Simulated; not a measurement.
Start from HgS (space group P3_221, No. 154; a = 4.4649 Å, c = 9.7582 Å; made of chains).

(Cell as relaxed with PBE.)

Levels (PAW): PBE (420 eV, no SOC); PBEsol (420 eV, spin-orbit coupling left out).

Each level relaxes its own structure.

```csv
base,PBE,PBEsol
volume per atom,28.08 Å³,23.26 Å³
lattice parameter a,4.465 Å,4.139 Å
band gap,1.83 eV,1.23 eV
```

The change: every S is replaced by Se; the structure is relaxed again.

```
quantity                           PBE  PBEsol
-----------------------------  -------  ------
shortest interatomic distance  2.518 Å     ___
c/a ratio                        2.182     ___
```

Question: Given the PBE results, estimate those of PBEsol.

Answer: 
- shortest interatomic distance, PBEsol: 2.539 Å
- c/a ratio, PBEsol: 2.271

PBE's shortest interatomic distance lies 0.021 Å below PBEsol's (0.8 %); PBE's c/a ratio lies 0.089 below PBEsol's. Neither level is exact; PBEsol is the comparison here, not a measurement.

Spin-orbit coupling, missing from the scalar runs, can matter with Hg. Stability against distortions was not tested. For HgSe in this form, whether it has been made was not checked. No dispersion term is included, though the crystal is made of layers, chains or molecules, so its spacings can come out too wide. This is not the structure that HgSe has at room temperature and ambient pressure.
